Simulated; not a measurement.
# Pressure series in CoSi

The parent structure is CoSi (space group P2_13, No. 198; a = 4.3831 Å; non-magnetic).

Cell and atoms are relaxed at each pressure.

All numbers come from r2SCAN (plane waves to 500 eV, PAW, no SOC).

Two rows of this table had their results exchanged by mistake.

```tsv
pressure	volume per atom (Å³)	shortest distance (Å)	band gap
pressure −2 GPa	10.61	2.299	zero
pressure −1 GPa	10.57	2.296	zero
pressure 1.8 GPa	9.55	2.229	zero
pressure 4.2 GPa	10.35	2.283	zero
pressure 9 GPa	10.18	2.271	zero
pressure 18 GPa	9.88	2.252	zero
pressure 30 GPa	10.45	2.288	zero
pressure 45 GPa	9.20	2.204	zero
pressure 60 GPa	8.91	2.182	zero
```

Q: Which two?

A: The rows for pressure 1.8 GPa and pressure 30 GPa: the volume has to fall steadily with pressure, so 10.45 Å³ belongs to pressure 1.8 GPa and 9.55 Å³ to pressure 30 GPa.

Load acts through the strain it causes; cell and atoms are relaxed under it. Whether these cells are dynamically stable was not tested. No other phases were tried under pressure. Seeded moments were not kept for the base. All final runs are without spin polarisation. CoSi is a semimetal, so its zero gap at ambient pressure is a property of the material.

The program is an electronic-structure code.
